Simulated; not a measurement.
Base system: CuI in the zinc blende structure (space group F-43m, No. 216; a = 5.939 Å).

Perturbation: a hydrostatic pressure of 15 GPa.

Levels (PAW): PBEsol (420 eV, scalar-relativistic without spin-orbit coupling); r2SCAN (500 eV, spin-orbit coupling left out); HSE06 (420 eV, no spin-orbit coupling).

One geometry, relaxed with PBEsol, under each level:

Notes on the quantities. hole mass: degenerate bands, along [100].

```json
[
 {"level": "PBEsol", "band gap": "1.78 eV", "lowest conduction level above the VBM at special points": "Γ 1.78 eV; X 2.03 eV; L 2.25 eV; K 2.63 eV", "hole mass": "0.21, 0.43, 0.43 mₑ (at Γ)", "pressure": "15.00 GPa"},
 {"level": "r2SCAN", "band gap": "2.39 eV", "lowest conduction level above the VBM at special points": "Γ 2.48 eV; X 2.39 eV; L 2.75 eV; K 2.99 eV", "hole mass": "0.26, 0.44, 0.44 mₑ (at Γ)", "pressure": "18.07 GPa"},
 {"level": "HSE06", "band gap": "[?]", "lowest conduction level above the VBM at special points": "[?]", "hole mass": "–", "pressure": "–"}
]
```

### Question
Give the withheld HSE06 results.

### Answer

- HSE06, band gap: 3.13 eV
- HSE06, lowest conduction level above the VBM at special points: Γ 3.27 eV; X 3.13 eV; L 3.63 eV

Single points use the geometry relaxed with PBEsol. Their cutoffs differ, which shifts pressures a little. Spin-orbit coupling, missing from the scalar runs, can matter with I. Load acts through the strain it causes; cell and atoms are relaxed under it. Effective masses come from finite differences of ±0.01 Å⁻¹. No phonon test of stability was made. Tetrahedral semiconductors of this kind turn to denser phases somewhere between about 1 and 50 GPa; those were not computed, so compressed cells here can lie past the real transition. The final runs are not spin-polarised.
